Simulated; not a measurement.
Given:

End structure of a Mg slab with (0001) or (111) faces (10 atoms a cell, 10 planes), at the in-plane lattice given:

```xyz
10
Lattice="3.2090 0.0000 0.0000 -1.6045 2.7791 0.0000 0.0000 0.0000 40.5000" Properties=species:S:1:pos:R:3 pbc="T T T"
Mg     0.0000     1.8527     8.0978
Mg     1.6045     0.9264    10.7201
Mg     0.0000     1.8527    13.3012
Mg     1.6045     0.9264    15.8719
Mg     0.0000     1.8527    18.4389
Mg     1.6045     0.9264    21.0061
Mg     0.0000     1.8527    23.5731
Mg     1.6045     0.9264    26.1438
Mg     0.0000     1.8527    28.7249
Mg     1.6045     0.9264    31.3472
```

Model: 10-atom slab, 12x12x1 mesh, Fermi-Dirac 0.1 eV, dipole correction, single point; on the structure that PBE left under its start's symmetry; no spin, no spin-orbit, no U.

### Question
What work function of the top face does r2SCAN, at the PBE geometry give?

### Answer
3.79 eV
